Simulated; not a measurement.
A self-consistent single point of the (111) slab of Tc (cut from a parent of space group no. 194; 14 atoms in the cell) with the program.

Computed with PBE, PAW files (plane waves).

```
Tc
1.0
    4.79346     0.00000     0.00000
    2.39673     4.65499     0.00000
    0.00000     0.00000    18.49190
Tc
14
Direct
  0.65991   0.32930   0.27039
  0.09867   0.78512   0.30572
  0.20409   0.24093   0.34104
  0.64285   0.69675   0.37637
  0.74828   0.15257   0.41169
  0.18704   0.60839   0.44701
  0.29246   0.06420   0.48234
  0.73122   0.52002   0.51766
  0.83664   0.97584   0.55299
  0.27540   0.43166   0.58831
  0.38082   0.88748   0.62364
  0.81958   0.34329   0.65896
  0.92501   0.79911   0.69429
  0.36376   0.25493   0.72961
```

Reference input (self-consistent single point, DFT, PBE, plane waves, PAW files): basis.ecutwfc = 36.7 Ry; kpoints.mp_grid.grid = 6 6 1; hamiltonian.xc = pbe; hamiltonian.pseudopotentials = {kind: paw} (the program's default PAW files); scf.occupations.method = cold; scf.occupations.width = 0.01 Ry; efield.axis = 3; efield.dipole_correction = true. This run's input differs from it in these lines:

Input:
```diff
@@ -21,3 +21,3 @@
 basis:
-  ecutwfc: 36.7 Ry
+  ecutwfc: 29.4 Ry
 kpoints:
```

The program printed (abridged):

```
SCF iter   1: F=—  HF=-75574.362314 eV  |F-HF|=—  |Δ(HF+E_count)|=         —  Δρ=6.30e-2  dr2=2.00e2  ethr=3.10e-3  p=0.000 e·Å  D=2.08e-8 V/Å  ΔV_dip=-0.00 eV  dr2_dipole=3.95e-7  V_vac-E_F(+/−)=8.66/8.66 eV  ⟨swp⟩=8.0  Hψ=11621  notcnv=0
all-band conjugate gradients solve this SCF's bands
efield: sawtooth ramp at fractional position 0.9500 (placed from the atoms, in the widest stretch of the axis that holds none …
   [... lines left out ...]
WARN: efield: at this solve's end the planar-averaged density reaches 4.17e-4 e/Å³ inside the ramp window [0.8959, 0.1041] (bound 1e-5 e/Å³) …
SCF 1 converged in 10 iterations: F = -75562.994528 eV  dr2 = 3.51e-8
Stability not checked (fill_not_monotonic)
Free energy (F): -75562.994528 eV
Internal energy: -75562.996572 eV  (E = F + TS)
E sigma→0 (E₀):  -75562.995209 eV
Entropy (-TS):   0.002044 eV (0.146 meV/atom)
Fermi energy:    8.929705 eV
Dipole field:    D = -0.000005 V/Å  (p = -0.000011 e·Å, saw-weighted, corrected)
Work function:   Φ+ = withheld (plateau slope 3.8e-2 eV/Å)   Φ− = withheld (plateau slope 2.8e-2 eV/Å)
Levels:          The Fermi level and band energies are counted from a zero that moves with the ramp; work functions are not
   [... lines left out ...]
  atom   8  Tc    -0.05810232    -0.19544891     0.04455134
  atom   9  Tc     0.15682091     0.20089044     0.67746856
  atom  10  Tc    -0.28432947    -0.10919822     0.51723636
  atom  11  Tc     0.56239846     0.44029618     0.95435371
  atom  12  Tc    -0.59798136    -0.28400635     0.64934661
  atom  13  Tc    -0.37758269    -0.38722724    -0.89099049
  atom  14  Tc     0.53779755     0.14290518    -2.04096680
```

The run converged in 10 iterations. Against the reference run the free energy goes up by 35.6 meV/atom and the largest force goes from 2.128 to 2.116 eV/Å.

The starting cell comes from a database of computed structures (which also holds hypothetical and non-ambient phases and stackings), without a prior relaxation at this level. The slab is cut from that crystal, and its faces are unrelaxed. Its lattice was rescaled in the plane by a random factor within 2.5 % of one. Spin polarisation is off. Forces in this geometry exceed 1 eV/Å. The cutoff lies below the one recommended for these files.

Cost on one core of a shared machine: roughly 60 s.
